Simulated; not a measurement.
# NbP: pressure series

Start from NbP (space group I4_1md, No. 109; a = 3.347 Å, c = 11.427 Å).

Cell and atoms are relaxed at each pressure.

All numbers come from PBE (PAW; 420 eV plane waves; without spin-orbit coupling).

Two rows of this table had their results exchanged by mistake.

| pressure | volume per atom (Å³) | shortest distance (Å) | band gap |
|---|---|---|---|
| pressure −2 GPa | 16.18 | 2.551 | zero |
| pressure −1 GPa | 16.09 | 2.547 | zero |
| pressure 0.9 GPa | 15.93 | 2.538 | zero |
| pressure 2.1 GPa | 15.83 | 2.533 | zero |
| pressure 4.5 GPa | 15.64 | 2.523 | zero |
| pressure 9 GPa | 15.31 | 2.505 | zero |
| pressure 15 GPa | 14.13 | 2.441 | zero |
| pressure 22.5 GPa | 14.50 | 2.461 | zero |
| pressure 30 GPa | 14.93 | 2.484 | zero |

Question: Which two?

Answer: The rows for pressure 15 GPa and pressure 30 GPa: the volume has to fall steadily with pressure, so 14.93 Å³ belongs to pressure 15 GPa and 14.13 Å³ to pressure 30 GPa.

Load acts through the strain it causes; cell and atoms are relaxed under it. Stability against distortions was not tested. Competing high-pressure phases were not computed. All final runs are without spin polarisation. NbP is a Weyl semimetal, so the zero gap is a property of the material; the Weyl points themselves appear only with spin-orbit coupling.
